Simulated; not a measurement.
Structure of amorphous Si22O50H4 on bcc Mo (110) (periodic cell): The frame is taken from a snapshot of dynamics held at 1485 K (mean kinetic temperature of the stretch 1358 K), run with the CHGNet potential and a short-range wall. O atoms were pushed apart under 1.9 Å during the dynamics, to hinder bonds among them. The film was packed at a set density and make-up, and crystal atoms are held in the hot stages. The stretch lasted under a few ps.

```xyz
124
Lattice="9.4825 0.0000 0.0000 0.0000 8.9401 0.0000 0.0000 0.0000 21.4072" Properties=species:S:1:pos:R:3 pbc="T T T"
Mo     9.2371     0.1551     0.5584
Mo     1.4847     2.0946     0.2014
Mo     0.5076     4.3650     0.0837
Mo     1.2908     6.6203     0.4458
Mo     2.9049     0.0199     0.3395
Mo     4.7460     2.3444     0.1218
Mo     3.1135     4.2535     0.2946
Mo     4.5065     6.5056     0.4787
Mo     6.3664     0.0973     0.6217
Mo     8.0064     2.4173     0.2251
Mo     6.6256     4.3596     0.2384
Mo     7.7618     6.4410     0.1181
Mo     1.5804     0.0000     2.5350
Mo     0.0000     2.2350     2.5350
Mo     1.5804     4.4701     2.5350
Mo     0.0000     6.7051     2.5350
Mo     4.7412     0.0000     2.5350
Mo     3.1608     2.2350     2.5350
Mo     4.7412     4.4701     2.5350
Mo     3.1608     6.7051     2.5350
Mo     7.9020     0.0000     2.5350
Mo     6.3216     2.2350     2.5350
Mo     7.9020     4.4701     2.5350
Mo     6.3216     6.7051     2.5350
Mo     0.0000     0.0000     4.7701
Mo     1.5804     2.2350     4.7701
Mo     0.0000     4.4701     4.7701
Mo     1.5804     6.7051     4.7701
Mo     3.1608     0.0000     4.7701
Mo     4.7412     2.2350     4.7701
Mo     3.1608     4.4701     4.7701
Mo     4.7412     6.7051     4.7701
Mo     6.3216     0.0000     4.7701
Mo     7.9020     2.2350     4.7701
Mo     6.3216     4.4701     4.7701
Mo     7.9020     6.7051     4.7701
Mo     1.5163     0.2556     6.7500
Mo     9.4178     2.0320     7.6064
Mo     1.4835     4.4382     6.8702
Mo     0.0737     6.6420     6.9975
Mo     4.8572     8.6653     6.7751
Mo     3.1152     2.4951     6.7535
Mo     4.9777     4.4113     7.0683
Mo     3.1456     6.2932     7.1651
Mo     7.8019     0.1483     7.1468
Mo     6.3576     2.2126     7.1394
Mo     7.9750     4.1601     6.7861
Mo     6.3438     6.9147     6.8475
Si     4.2186     6.1953    10.4626
Si     0.0524     8.6344    12.0172
Si     4.3426     1.0151    14.7829
Si     7.1984     7.4545    18.1462
Si     7.0302     4.7602    11.0584
Si     3.3986     5.6775    13.2630
Si     0.1444     6.1257    10.4122
Si     3.3640     2.4077    19.4969
Si     2.0646     3.3599    14.3736
Si     8.1260     1.8895    10.7153
Si     6.7753     0.0027    12.8673
Si     3.8811     3.6601    16.7633
Si     6.8055     1.2046    19.2250
Si     1.4793     3.1007    10.6267
Si     6.3536     5.3951    16.7352
Si     2.8017     7.4676    15.6406
Si     6.4734     5.9657    13.6654
Si     1.6759     8.7718    19.1043
Si     2.6335     1.2086    12.4777
Si     8.4497     3.7823    18.2214
Si     0.0218     8.2883    16.4248
Si     8.9456     2.2044    15.4146
O      6.3817     7.4092    12.9235
O      8.3661     8.8854    13.1965
O      6.8782     0.0677    18.1398
O      3.9004     0.1889    12.2138
O      3.8013     8.6372    15.5734
O      6.4690     7.9993     8.3912
O      3.8360     5.6397     8.9658
O      9.3099     4.7389    19.3000
O      4.8582     5.2303    13.5860
O      8.8396     0.6873    15.9395
O      2.9763     6.5216    16.9835
O      0.2516     8.6156    19.8990
O      1.2406     0.4736    12.5208
O      0.3918     7.0968    11.8316
O      1.8880     1.5684    19.1714
O      2.7800     2.3325    11.2255
O      3.4565     3.3771    18.2936
O      8.7668     0.1909    10.5805
O      7.0964     3.2672    10.4960
O      5.8332     6.8888    17.4616
O      3.1273     1.9478    13.8454
O      2.6345     3.7966    15.8530
O      1.1643     8.6886    17.5441
O      5.0188     1.5127    19.3665
O      0.9332     2.3397    14.3848
O      6.8735     5.7601    15.1980
O      7.7732     2.8292    14.6145
O      5.4755     5.2009    10.9450
O      8.4605     7.2258    17.1146
O      5.7606     0.5924    14.0887
O      4.7563     2.3362    15.9950
O      8.2186     1.7162     9.0034
O      0.1176     2.5778    11.2666
O      7.2734     4.8906    12.7222
O      3.0596     8.3363    19.7829
O      7.9436     7.1469    19.6107
O      4.9148     4.8310    16.5320
O      2.3197     4.4594    13.1205
O      6.8500     1.0345    11.6055
O      3.1778     6.9626    14.2313
O      7.3252     4.8579    17.7751
O      8.1035     5.8405    10.2897
O      5.2166     7.5262    10.4777
O      7.5184     2.6092    18.9331
O      0.5772     6.7824     9.0720
O      1.4698     2.6289     9.0551
O      1.1659     4.7215    10.4969
O      1.0828     7.7871    15.2760
O      3.2127     6.2030    11.7033
O      8.9816     3.1744    16.8512
H      5.7593     7.7905     9.6690
H      7.7404     2.7754    13.6131
H      2.5571     6.8074    17.8042
H      4.4496     8.6709    11.3884
```

These are PBE, scalar-relativistic without spin-orbit coupling (plane waves to 420 eV, PAW) values and carry that method's errors. Sampling: a 2×2×1 Γ-centred mesh; Fermi-Dirac width 0.1 eV; no spin polarisation.

**Question.** What static pressure (without the ions' kinetic part) does the frame have on this sampling and cutoff?

**Answer.** 9.7 kbar

**Question.** Give the DFT forces beside those of the CHGNet potential, and the mean absolute difference of the components.

**Answer.** 
| atom | Fx | Fy | Fz | Fx CHGNet | Fy CHGNet | Fz CHGNet |
|---|---|---|---|---|---|---|
| Mo1 | 1.76 | -1.35 | -3.69 | 0.90 | -1.09 | -2.28 |
| Mo2 | 1.55 | -0.15 | 0.39 | 0.48 | 0.03 | 0.52 |
| Mo3 | -3.59 | 0.71 | -1.97 | -2.70 | 0.75 | -1.05 |
| Mo4 | 1.25 | 1.08 | -0.20 | 0.75 | 0.74 | 0.06 |
| Mo5 | 2.37 | -0.57 | 0.84 | 0.94 | -0.47 | 0.16 |
| Mo6 | 0.80 | -1.36 | 1.31 | 0.43 | -0.86 | 0.88 |
| Mo7 | 1.21 | 0.56 | -0.01 | 0.84 | 0.80 | -0.04 |
| Mo8 | 0.84 | 0.84 | -0.28 | 0.57 | 0.16 | 0.17 |
| Mo9 | 0.00 | -0.32 | -2.06 | -0.74 | -0.45 | -1.17 |
| Mo10 | -0.99 | -1.71 | 0.53 | -0.04 | -0.75 | 0.57 |
| Mo11 | -2.34 | 0.92 | 1.10 | -1.56 | 0.58 | 0.76 |
| Mo12 | 0.65 | 2.16 | -1.30 | 0.65 | 1.29 | -0.43 |
| Mo13 | -0.29 | 0.27 | 0.24 | 0.01 | 0.04 | 0.12 |
| Mo14 | -0.02 | 0.95 | -0.09 | 0.02 | 0.56 | -0.18 |
| Mo15 | 0.38 | -0.47 | 0.61 | 0.08 | -0.26 | -0.19 |
| Mo16 | -0.57 | -0.58 | 0.06 | -0.35 | -0.36 | -0.26 |
| Mo17 | -0.81 | 0.36 | -0.35 | -0.31 | 0.20 | -0.32 |
| Mo18 | -0.07 | 0.16 | -0.46 | 0.13 | 0.02 | -0.29 |
| Mo19 | 0.29 | -0.57 | -0.35 | 0.19 | -0.22 | -0.40 |
| Mo20 | -0.36 | -0.34 | -0.43 | -0.12 | -0.16 | -0.27 |
| Mo21 | -0.94 | -0.08 | 1.87 | -0.26 | -0.13 | 0.91 |
| Mo22 | 0.02 | 0.62 | -0.17 | -0.01 | 0.39 | -0.19 |
| Mo23 | 0.30 | -0.03 | -0.71 | 0.37 | 0.03 | -0.46 |
| Mo24 | -0.37 | -0.82 | -0.48 | -0.09 | -0.46 | -0.51 |
| Mo25 | -0.06 | 0.56 | 0.61 | -0.41 | -0.01 | 0.49 |
| Mo26 | -0.22 | 0.44 | -0.94 | -0.60 | 0.16 | -0.05 |
| Mo27 | 0.14 | -0.07 | -0.72 | 0.03 | 0.02 | -0.44 |
| Mo28 | -0.21 | -0.01 | 0.68 | 0.06 | 0.09 | 0.50 |
| Mo29 | -0.15 | -0.46 | -0.31 | 0.28 | -0.21 | 0.29 |
| Mo30 | 0.13 | 0.26 | 0.27 | 0.34 | 0.04 | 0.26 |
| Mo31 | 0.21 | 0.73 | -0.57 | 0.37 | 0.24 | 0.04 |
| Mo32 | -0.54 | -0.99 | -0.38 | -0.41 | -0.36 | -0.01 |
| Mo33 | 0.35 | 0.48 | -0.35 | 0.23 | 0.50 | -0.04 |
| Mo34 | -0.07 | -0.71 | 0.26 | 0.11 | -0.35 | 0.57 |
| Mo35 | -0.07 | -0.30 | 0.03 | -0.20 | -0.06 | 0.24 |
| Mo36 | 0.15 | 0.35 | 0.22 | 0.26 | 0.07 | 0.27 |
| Mo37 | 0.32 | -2.26 | 1.04 | 0.66 | -1.44 | 0.45 |
| Mo38 | 2.28 | 2.52 | -1.75 | 2.84 | 1.67 | -2.17 |
| Mo39 | -0.17 | -0.04 | 1.03 | -0.16 | -0.32 | 0.28 |
| Mo40 | 0.48 | 0.30 | 0.97 | 0.12 | 0.40 | 0.66 |
| Mo41 | -1.79 | 2.83 | 1.69 | -2.21 | 2.28 | 0.03 |
| Mo42 | -0.03 | -1.59 | 1.62 | 0.71 | -0.75 | 1.03 |
| Mo43 | -0.98 | 0.40 | -0.21 | -0.28 | 0.10 | -0.78 |
| Mo44 | 0.48 | 1.34 | -0.42 | 0.18 | 0.77 | -0.79 |
| Mo45 | 0.80 | -1.16 | 0.49 | 0.20 | -0.27 | -0.98 |
| Mo46 | 0.02 | 0.72 | -1.17 | -0.90 | -0.09 | -1.48 |
| Mo47 | 0.09 | 1.48 | 0.63 | -0.28 | 1.15 | 0.43 |
| Mo48 | 1.08 | -5.03 | -0.15 | 1.01 | -4.19 | -1.51 |
| Si49 | 3.73 | -0.98 | 0.02 | 3.43 | -0.32 | 0.55 |
| Si50 | -6.30 | -1.31 | -2.87 | -6.34 | -1.09 | -2.51 |
| Si51 | 3.14 | 2.16 | 2.77 | 2.46 | 2.37 | 2.96 |
| Si52 | 1.45 | -0.85 | 1.54 | 1.04 | -0.96 | 0.86 |
| Si53 | -0.71 | 1.56 | 0.58 | -0.76 | 1.65 | 0.58 |
| Si54 | 0.07 | 2.27 | -2.02 | -0.21 | 2.26 | -1.65 |
| Si55 | 3.64 | -0.86 | 2.95 | 3.60 | -1.54 | 3.56 |
| Si56 | -0.07 | -2.68 | 1.71 | -0.16 | -2.46 | 2.57 |
| Si57 | 4.00 | 2.11 | 0.09 | 3.55 | 2.14 | -0.35 |
| Si58 | -0.46 | -2.56 | -0.42 | -0.41 | -2.36 | 0.03 |
| Si59 | 0.28 | 2.47 | 0.36 | 0.23 | 2.23 | 0.33 |
| Si60 | 3.54 | -3.37 | -0.12 | 3.69 | -3.47 | -0.76 |
| Si61 | -2.88 | 0.41 | 3.49 | -2.54 | 0.34 | 2.74 |
| Si62 | -1.34 | 1.85 | -2.57 | -1.14 | 2.07 | -2.03 |
| Si63 | -2.17 | 4.73 | -2.58 | -2.14 | 4.38 | -2.50 |
| Si64 | -5.44 | -1.26 | 1.99 | -5.19 | -1.27 | 1.81 |
| Si65 | -2.65 | -2.16 | -1.31 | -2.83 | -1.83 | -1.22 |
| Si66 | -2.67 | 3.10 | -0.13 | -2.04 | 2.41 | -0.53 |
| Si67 | 2.76 | -1.63 | -5.14 | 2.93 | -1.43 | -4.35 |
| Si68 | 1.16 | 1.42 | 2.40 | 1.06 | 1.65 | 2.33 |
| Si69 | 1.93 | -1.95 | 0.90 | 1.88 | -1.83 | 0.69 |
| Si70 | 2.32 | 0.38 | 2.34 | 2.91 | 0.35 | 1.76 |
| O71 | -0.57 | -2.32 | 0.41 | -0.54 | -2.26 | 0.36 |
| O72 | 1.18 | -0.13 | 0.92 | 1.49 | -0.19 | 0.80 |
| O73 | -0.01 | 1.99 | -0.80 | -0.03 | 2.09 | -0.78 |
| O74 | -0.15 | -0.15 | -0.71 | -0.15 | -0.14 | -0.95 |
| O75 | 1.80 | 5.14 | 0.67 | 1.85 | 5.10 | 0.86 |
| O76 | 0.20 | 1.56 | 0.06 | 1.09 | 1.71 | 1.84 |
| O77 | -0.40 | 0.41 | -0.22 | -0.67 | 0.30 | 0.60 |
| O78 | 0.13 | -2.59 | 0.01 | 0.25 | -2.71 | -0.52 |
| O79 | 2.86 | -0.11 | 0.73 | 3.25 | -0.13 | 0.71 |
| O80 | -1.07 | 1.90 | -0.79 | -1.23 | 1.90 | -0.70 |
| O81 | -0.14 | 0.20 | -1.11 | -0.18 | 0.26 | -1.10 |
| O82 | 1.29 | -0.30 | 1.50 | 0.84 | 0.36 | 1.66 |
| O83 | 4.09 | 2.31 | 1.88 | 3.71 | 2.24 | 1.65 |
| O84 | 0.35 | -2.78 | -1.67 | 0.30 | -2.77 | -1.72 |
| O85 | 1.20 | 0.42 | 0.58 | 1.00 | 0.28 | -0.22 |
| O86 | -0.51 | -0.10 | 1.94 | -0.43 | -0.22 | 1.85 |
| O87 | 0.33 | 2.44 | -2.93 | 0.17 | 2.49 | -2.67 |
| O88 | 2.35 | 0.21 | 2.40 | 2.47 | -0.03 | 2.42 |
| O89 | 1.36 | -0.80 | 0.52 | 1.26 | -0.65 | 0.62 |
| O90 | 1.59 | -1.69 | -0.14 | 1.77 | -1.48 | 0.13 |
| O91 | 1.66 | 0.20 | 1.87 | 1.78 | 0.28 | 1.71 |
| O92 | -3.73 | 0.55 | -3.27 | -3.47 | 0.54 | -2.86 |
| O93 | 1.26 | -0.37 | 0.92 | 1.22 | -0.24 | 0.93 |
| O94 | -0.31 | 0.96 | 0.49 | 0.63 | 0.39 | -0.49 |
| O95 | -5.47 | -0.79 | 2.18 | -5.59 | -1.11 | 2.33 |
| O96 | 0.70 | 0.18 | 0.89 | 0.72 | 0.09 | 1.00 |
| O97 | -1.56 | 0.49 | -2.60 | -1.87 | 0.54 | -2.48 |
| O98 | -0.22 | -0.77 | -0.86 | -0.05 | -1.03 | -0.78 |
| O99 | 0.87 | 0.72 | -1.46 | 0.67 | 0.66 | -1.25 |
| O100 | -0.28 | 0.92 | 0.09 | -0.13 | 0.92 | -0.15 |
| O101 | -1.95 | -1.59 | -1.16 | -1.94 | -1.79 | -1.31 |
| O102 | -1.76 | -0.24 | -0.36 | -1.65 | 0.19 | 1.43 |
| O103 | -2.94 | -0.95 | 1.24 | -2.70 | -1.03 | 1.24 |
| O104 | 0.90 | 0.14 | -0.56 | 1.02 | 0.01 | -0.76 |
| O105 | 0.07 | -1.39 | -0.23 | 0.55 | -1.29 | -0.50 |
| O106 | -2.66 | -1.38 | 0.62 | -2.61 | -1.23 | 0.30 |
| O107 | -1.26 | -1.24 | 0.09 | -1.24 | -1.05 | 0.18 |
| O108 | -1.31 | -2.26 | 3.27 | -1.00 | -2.07 | 3.27 |
| O109 | -1.19 | 1.33 | 0.28 | -1.46 | 1.35 | 0.19 |
| O110 | -0.29 | -3.35 | -2.97 | -0.34 | -3.50 | -3.29 |
| O111 | 0.89 | -1.13 | 1.10 | 0.84 | -1.11 | 1.04 |
| O112 | -3.96 | -2.36 | 0.89 | -4.01 | -2.17 | 1.06 |
| O113 | -2.08 | 1.66 | 0.18 | -2.21 | 1.35 | 0.29 |
| O114 | 0.88 | 0.64 | -0.30 | 0.41 | 0.23 | -0.79 |
| O115 | 0.69 | 1.39 | -3.71 | 0.88 | 1.74 | -3.26 |
| O116 | -0.28 | -0.19 | -2.13 | -0.39 | -0.57 | -2.03 |
| O117 | -0.31 | 1.07 | 0.68 | -0.46 | 1.20 | 0.61 |
| O118 | 1.31 | -0.70 | 0.64 | 1.41 | -0.80 | 0.76 |
| O119 | -0.20 | 0.55 | -0.06 | -0.15 | 0.61 | -0.22 |
| O120 | 1.48 | -1.63 | -2.81 | 1.54 | -1.48 | -2.24 |
| H121 | -0.09 | -0.02 | 0.06 | -0.33 | -0.03 | 0.27 |
| H122 | -0.12 | 0.29 | 1.45 | 0.02 | 0.17 | 1.26 |
| H123 | 0.00 | 0.01 | 0.01 | -0.17 | 0.20 | 0.04 |
| H124 | -1.28 | 0.69 | 1.30 | -1.30 | 0.77 | 1.40 |
(forces in eV/Å)
Mean absolute difference 0.297 eV/Å against an r.m.s. DFT component of 1.61 eV/Å.
